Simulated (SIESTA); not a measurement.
# Several settings converged on Ta (Im-3m, 1 atom in the cell)

```xyz
1
Lattice="-1.6583 1.6583 1.6583 1.6583 -1.6583 1.6583 1.6583 1.6583 -1.6583" Properties=species:S:1:pos:R:3 pbc="T T T"
Ta     0.0000     0.0000     0.0000
```

Base method: GGA PBE, numerical atomic orbitals DZP, PseudoDojo PBE standard norm-conserving potentials (rewritten from UPF to PSML) (SIESTA).

Base settings: XC.functional = GGA; XC.authors = PBE; potentials = PseudoDojo PBE standard; PAO.BasisSize = DZP; PAO.EnergyShift = 0.01 Ry; MeshCutoff = 400 Ry; kgrid.MonkhorstPack = 8 8 8; OccupationFunction = MP; OccupationMPOrder = 0; ElectronicTemperature = 1160.45 K.

Core times come from one kind of shared machine, to one figure; runs under 30 s give none.

**The k-point mesh at a smearing width of 0.02 eV**

In this ladder: ElectronicTemperature = 232.09 K.

Only quantities that move along the ladder and can be compared are tabulated.

```tsv
kgrid.MonkhorstPack	free energy less the last step's (meV/atom)	pressure (GPa)	core time / last (rough)
5 5 5	79.21	1.40	–
6 6 6	90.94	0.98	–
7 7 7	-25.83	-1.38	–
9 9 9	22.31	-2.00	–
10 10 10	1.88	-0.23	–
15 15 15	2.73	-2.45	0.2
18 18 18	0.38	-2.09	0.4
22 22 22	2.09	-1.93	0.7
27 27 27	0.00	-2.03	1
```

Coarsest kgrid.MonkhorstPack that holds the pressure within 0.5 GPa of the last step, with all finer ones: 15 15 15, at about 0.2 of the last step's time; the step before is off by 1.8 GPa.

Coarsest kgrid.MonkhorstPack that holds the free energy within 5 meV/atom of the last step, with all finer ones: 10 10 10; the step before is off by 22 meV/atom.

**The k-point mesh at a smearing width of 0.3 eV**

In this ladder: ElectronicTemperature = 3481.36 K.

Only quantities that move along the ladder and can be compared are tabulated.

```tsv
kgrid.MonkhorstPack	free energy less the last step's (meV/atom)	pressure (GPa)	core time / last (rough)
5 5 5	63.15	-0.58	–
6 6 6	53.67	-0.27	–
7 7 7	-17.14	-1.47	–
9 9 9	6.62	-1.42	–
10 10 10	3.91	-0.95	–
15 15 15	0.94	-1.71	0.2
18 18 18	-0.10	-1.75	0.2
22 22 22	0.02	-1.70	0.5
27 27 27	0.00	-1.71	1
```

Coarsest kgrid.MonkhorstPack that holds the pressure within 0.1 GPa of the last step, with all finer ones: 15 15 15, at about 0.2 of the last step's time; the step before is off by 0.76 GPa.

Coarsest kgrid.MonkhorstPack that holds the free energy within 0.5 meV/atom of the last step, with all finer ones: 18 18 18, at about 0.2 of the last step's time; the step before is off by 0.94 meV/atom.

**The width of Gaussian smearing**

In this ladder: kgrid.MonkhorstPack = 13 13 13.

Narrow widths need finer meshes than wide ones, so the last steps can hold mesh noise.

Only quantities that move along the ladder and can be compared are tabulated; pressure and forces are left out, as mesh noise rules them at narrow widths.

```tsv
ElectronicTemperature	free energy less the last step's (meV/atom)
11604.5 K	-295.16
5802.26 K	-81.92
3481.36 K	-30.66
2320.9 K	-13.67
1160.45 K	-2.71
580.23 K	0.00
```

Widest ElectronicTemperature that holds the free energy within 5 meV/atom: not settled: the last two steps still differ by 2.7 meV/atom, over half the tolerance, so the ladder does not show it.

On the base run: the starting cell has typed, rounded lattice constants, without a prior relaxation at this level. Its lattice was rescaled by up to half a per cent. Spin polarisation is off. Values carry the incompleteness of an atom-centred basis. The base run's pressure of about -4 GPa holds a large error from its coarse 8 8 8 mesh; the finest meshes give about -2 GPa, so the cell is still somewhat larger than its equilibrium volume at this level.

Left out of this page: 2 runs of the series outside the window shown, repeating another row's setting, or not comparable.
